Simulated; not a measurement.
A bare PbS wire along [100], square section, 18 atoms a period, off equilibrium:

```yaml
crystal:
  lattice:
    - [17.00000, 0.00000, 0.00000]
    - [0.00000, 17.00000, 0.00000]
    - [0.00000, 0.00000, 6.00000]
  atoms:
    - { symbol: Pb, position: [0.32353, 0.32353, 0.00000] }
    - { symbol: S, position: [0.32353, 0.32353, 0.50000] }
    - { symbol: S, position: [0.32353, 0.50000, 0.00000] }
    - { symbol: Pb, position: [0.32353, 0.50000, 0.50000] }
    - { symbol: Pb, position: [0.32353, 0.67647, 0.00000] }
    - { symbol: S, position: [0.32353, 0.67647, 0.50000] }
    - { symbol: S, position: [0.50000, 0.32353, 0.00000] }
    - { symbol: Pb, position: [0.50000, 0.32353, 0.50000] }
    - { symbol: Pb, position: [0.50000, 0.50000, 0.00000] }
    - { symbol: S, position: [0.50000, 0.50000, 0.50000] }
    - { symbol: S, position: [0.50000, 0.67647, 0.00000] }
    - { symbol: Pb, position: [0.50000, 0.67647, 0.50000] }
    - { symbol: Pb, position: [0.67647, 0.32353, 0.00000] }
    - { symbol: S, position: [0.67647, 0.32353, 0.50000] }
    - { symbol: S, position: [0.67647, 0.50000, 0.00000] }
    - { symbol: Pb, position: [0.67647, 0.50000, 0.50000] }
    - { symbol: Pb, position: [0.67647, 0.67647, 0.00000] }
    - { symbol: S, position: [0.67647, 0.67647, 0.50000] }
```

The numbers are results of PBE (plane waves to 420 eV, PAW), not measurements. Mesh 1×1×6. No spin polarisation. It repeats along c; a and b span vacuum. An idealised model, cut from the bulk lattice. Values not marked SOC lack spin–orbit coupling. On relaxing, bonds broke or formed, so the name tells the start alone. Fermi–Dirac width 0.02 eV.

Problem. What forces act on the atoms (eV/Å, in the order given)?

Solution. 
```
atom      Fx      Fy     Fz
----  ------  ------  -----
Pb1    0.630   0.630  0.000
S2     0.323   0.323  0.000
S3     0.008   0.000  0.000
Pb4    0.167   0.000  0.000
Pb5    0.630  -0.630  0.000
S6     0.323  -0.323  0.000
S7     0.000   0.008  0.000
Pb8    0.000   0.167  0.000
Pb9    0.000   0.000  0.000
S10    0.000   0.000  0.000
S11    0.000  -0.008  0.000
Pb12   0.000  -0.167  0.000
Pb13  -0.630   0.630  0.000
S14   -0.323   0.323  0.000
S15   -0.008   0.000  0.000
Pb16  -0.167   0.000  0.000
Pb17  -0.630  -0.630  0.000
S18   -0.323  -0.323  0.000
```
